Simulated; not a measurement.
**ZrB2, response to strain**

Base system: ZrB$_{2}$ (space group P6/mmm, No. 191; a = 3.171 Å, c = 3.542 Å; relaxed with 0.1 eV smearing). Axes: x lies along a and z along c of the hexagonal cell.

Strains are applied to the cell and any free atomic positions relax; under biaxial strain the out-of-plane vector relaxes too; under stress the whole cell relaxes.

Calculations: PBE, PAW, 420 eV (spin-orbit coupling left out).

Notes on the quantities. pressure: mean of the normal stresses, compression positive.

| case | pressure | volume per atom | space group |
|---|---|---|---|
| base | 0.0 GPa | 10.28 Å³ | P6/mmm (No. 191) |
| biaxial strain −4.52 %, plane normal [001], relaxed out of plane | 19.3 GPa | 9.63 Å³ | P6/mmm (No. 191) |
| biaxial strain −3.79 %, plane normal [001], relaxed out of plane | 15.8 GPa | 9.73 Å³ | P6/mmm (No. 191) |
| biaxial strain −2.10 %, plane normal [001], relaxed out of plane | (withheld) | (withheld) | P6/mmm (No. 191) |
| biaxial strain −1.77 %, plane normal [001], relaxed out of plane | 6.9 GPa | 10.02 Å³ | P6/mmm (No. 191) |
| isotropic strain −0.93 % | 7.1 GPa | 10.00 Å³ | P6/mmm (No. 191) |
| uniaxial strain ε_xx = −1.77 % | 4.6 GPa | 10.10 Å³ | Cmmm (No. 65) |
| uniaxial strain ε_xx = +3.94 % | -8.5 GPa | 10.69 Å³ | Cmmm (No. 65) |
| uniaxial strain ε_zz = +4.03 % | -8.0 GPa | 10.70 Å³ | P6/mmm (No. 191) |
| uniaxial stress, 5 GPa tension along x | – | 10.35 Å³ | Cmmm (No. 65) |

Problem. Complete the table.

Solution. 
- biaxial strain −2.10 %, plane normal [001], relaxed out of plane, pressure: 8.3 GPa
- biaxial strain −2.10 %, plane normal [001], relaxed out of plane, volume per atom: 9.97 Å³

Stability under load was not tested beyond the relaxation. All final runs are without spin polarisation.
